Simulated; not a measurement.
CdTe 8H (hcccccch) (a stacking that need not occur in nature), space group P3m1.

```xyz
16
Lattice="4.6787 0.0000 0.0000 -2.3393 4.0518 0.0000 0.0000 0.0000 30.5912" Properties=species:S:1:pos:R:3 pbc="T T T"
Cd     0.0000     0.0000     0.0038
Te     0.0000     0.0000     2.8747
Cd     0.0000     5.4024     3.8309
Te     0.0000     5.4024     6.6960
Cd     0.0000     2.7012     7.6517
Te     0.0000     2.7012    10.5176
Cd     0.0000     0.0000    11.4734
Te     0.0000     0.0000    14.3392
Cd     0.0000     5.4024    15.2949
Te     0.0000     5.4024    18.1608
Cd     0.0000     2.7012    19.1166
Te     0.0000     2.7012    21.9824
Cd     0.0000     0.0000    22.9381
Te     0.0000     0.0000    25.8036
Cd     0.0000     5.4024    26.7633
Te     0.0000     5.4024    29.6347
```

Calculation: PBE (plane waves to 420 eV, PAW). Scalar-relativistic, without spin–orbit coupling; with elements this heavy it can move edges by tenths of an eV. Its k-point mesh 9×9×2, Fermi–Dirac width 0.01 eV.

Q: List the levels next to the gap at Γ of this cell's own (folded) zone, from the top of the valence band (the table ends after a fixed count of bands, which can cut a degenerate set).

A: 
| band | E − E_v (eV) |
|---|---|
| v4 | -0.117 |
| v3 | -0.015 |
| v2 | 0.000 |
| v1 | 0.000 |
| c1 | 0.591 |
| c2 | 1.484 |
| c3 | 1.524 |
| c4 | 1.686 |
